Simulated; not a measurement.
A structure of (Ga,Al)2O3 alloy cell Al3GaO6 (beta-gallia start) off equilibrium:

```xyz
40
Lattice="-0.0001 -5.9458 0.0000 11.7003 0.0003 -2.9032 -0.0014 0.0000 5.7222" Properties=species:S:1:pos:R:3 pbc="T T T"
Al     1.0154    -0.0143     4.2851
Ga     1.0152    -2.9577     4.2776
Al     6.9476    -1.5013     2.8473
Al     6.9408    -4.4482     2.8416
Al    10.5989    -0.0130    -1.4747
Al    10.6102    -2.9621    -1.4784
Al     4.8186    -1.4962    -0.0061
Ga     4.8487    -4.4439    -0.0237
Al     7.7161    -0.0033    -0.1056
Al     7.7338    -2.9689    -0.0982
Al     1.8199    -1.4808     1.3824
Ga     1.8073    -4.4676     1.3218
Ga     4.0416    -0.0134     2.9447
Al     4.0273    -2.9608     2.8867
Al     9.8171    -1.4814     1.4708
Al     9.8308    -4.4640     1.4678
O      1.8541    -0.0633     0.1279
O      1.8777    -2.9154     0.1734
O      7.7658    -1.4916    -1.2955
O      7.7187    -4.4537    -1.2803
O      9.7939     0.0022     2.6619
O      9.8199    -2.9743     2.6500
O      4.0260    -1.5474     4.1336
O      3.9363    -4.4029     4.1051
O      1.9756    -0.0629     2.7481
O      2.0470    -2.9083     2.7177
O      7.9014    -1.4883     1.2935
O      7.8942    -4.4557     1.2902
O      9.6405     0.0032     0.0737
O      9.6616    -2.9763     0.0786
O      3.8329    -1.5175     1.5118
O      3.8461    -4.4201     1.5670
O      5.8471    -0.0530     0.0288
O      5.8784    -2.9129     0.0543
O     11.6069    -1.4850    -1.4307
O     11.5588    -4.4626    -1.4202
O      5.9952    -0.0032     2.7940
O      5.9377    -2.9731     2.7965
O     -0.0341    -1.4339     4.2206
O      0.0052    -4.5086     4.2401
```

Calculation: PBE (plane waves to 420 eV, PAW). Spin–orbit coupling is left out. Its k-point mesh 4×2×4, Fermi–Dirac width 0.01 eV.

Task: What forces act on the atoms (eV/Å, in the order given), and what is the pressure?

Result: 
| atom | Fx | Fy | Fz |
|---|---|---|---|
| Al1 | -0.107 | -0.016 | 0.006 |
| Ga2 | -0.102 | 0.011 | -0.009 |
| Al3 | -0.053 | 0.040 | 0.008 |
| Al4 | -0.008 | -0.026 | 0.014 |
| Al5 | 0.052 | 0.026 | -0.011 |
| Al6 | 0.014 | -0.013 | -0.010 |
| Al7 | 0.132 | -0.029 | -0.019 |
| Ga8 | 0.107 | 0.019 | 0.053 |
| Al9 | 0.074 | -0.018 | -0.031 |
| Al10 | 0.011 | 0.018 | -0.022 |
| Al11 | -0.003 | 0.018 | -0.104 |
| Ga12 | 0.076 | -0.023 | 0.098 |
| Ga13 | -0.067 | -0.005 | -0.062 |
| Al14 | 0.014 | 0.054 | 0.120 |
| Al15 | -0.024 | 0.015 | 0.042 |
| Al16 | -0.058 | -0.014 | 0.033 |
| O17 | 0.090 | 0.033 | -0.046 |
| O18 | 0.074 | -0.006 | 0.013 |
| O19 | 0.023 | -0.012 | -0.003 |
| O20 | 0.037 | 0.009 | -0.013 |
| O21 | -0.037 | -0.013 | 0.001 |
| O22 | -0.029 | 0.014 | 0.011 |
| O23 | -0.110 | 0.017 | 0.062 |
| O24 | -0.085 | 0.000 | -0.045 |
| O25 | 0.085 | 0.072 | 0.042 |
| O26 | 0.088 | -0.081 | -0.041 |
| O27 | -0.030 | -0.045 | 0.046 |
| O28 | -0.057 | 0.035 | 0.043 |
| O29 | 0.041 | -0.005 | -0.031 |
| O30 | 0.041 | 0.012 | -0.063 |
| O31 | -0.047 | -0.019 | -0.074 |
| O32 | -0.127 | -0.022 | -0.011 |
| O33 | -0.143 | -0.012 | 0.042 |
| O34 | -0.171 | 0.001 | 0.019 |
| O35 | -0.104 | -0.039 | 0.045 |
| O36 | -0.074 | 0.026 | 0.013 |
| O37 | 0.076 | 0.044 | -0.026 |
| O38 | 0.100 | -0.049 | -0.046 |
| O39 | 0.161 | 0.001 | -0.009 |
| O40 | 0.141 | -0.020 | -0.035 |

Pressure: 0.47 GPa.
